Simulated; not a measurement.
Take Co₇W₆ (space group R-3m, No. 166; a = 4.7498 Å, c = 25.5776 Å (hexagonal axes); ferromagnetic; the μ phase of the Co–W system, with full order of Co and W on the sites) as the base.

Level of theory: PBE, spin-orbit coupling left out.

Before the change:

The lattice parameter a is 4.750 Å.

One thing is altered: a hydrostatic pressure of 1.5 GPa.

Task: What happens to the lattice parameter a?

Result: The lattice parameter a falls by 0.008 Å, from 4.750 Å to 4.742 Å.

The magnetic state is the one reached from the starting moments; the real material's order can differ, and small cells can't hold many antiferromagnetic ones. Load acts through the strain it causes; cell and atoms are relaxed under it. Stability against distortions was not tested. Starting moments died away, wholly or in part, for the base; another magnetic solution may exist.
